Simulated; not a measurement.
**How far PBE and PBEsol part for HgS, x(Au) = 0.333, 6 atoms, P3m1**

The reference is HgS in the zinc blende structure (space group F-43m, No. 216; a = 5.992 Å).

(Cell as relaxed with PBE.)

Levels (PAW, earlier PAW set): PBE (420 eV, no SOC); PBEsol (420 eV, without spin-orbit coupling).

Each level relaxes its own structure.

| base | PBE | PBEsol |
|---|---|---|
| volume per atom | 26.89 Å³ | 25.36 Å³ |
| lattice parameter a | 5.992 Å | 5.876 Å |
| band gap | zero | zero |

It is then changed as follows: a fraction x = 0.333 of the Hg sites is given to Au, ordered in a cell of 6 atoms (starting symmetry P3m1) and fully relaxed.

| quantity | PBE | PBEsol |
|---|---|---|
| shortest interatomic distance | 2.473 Å | ? |
| mixing energy (to 0.01 eV only: unlike meshes or grids) (against an end that may be hypothetical) | +0.02 eV/atom | ? |

Given the PBE results, estimate those of PBEsol.


- shortest interatomic distance, PBEsol: 2.426 Å
- mixing energy (to 0.01 eV only: unlike meshes or grids) (against an end that may be hypothetical), PBEsol: +0.02 eV/atom

PBE's shortest interatomic distance lies 0.0465 Å above PBEsol's (1.9 %); the two agree on the mixing energy. Neither level is exact; PBEsol is the comparison here, not a measurement.

Each cell is one ordered arrangement of few atoms, which overstates ordering effects compared with a random alloy. With Hg present, leaving out spin-orbit coupling can change the band edges. No phonon test of stability was made. The final runs are not spin-polarised. An odd electron count without spin: Hg2AuS3 and AuS. A zero or small gap of HgS can be the functional's error rather than a property of the material.
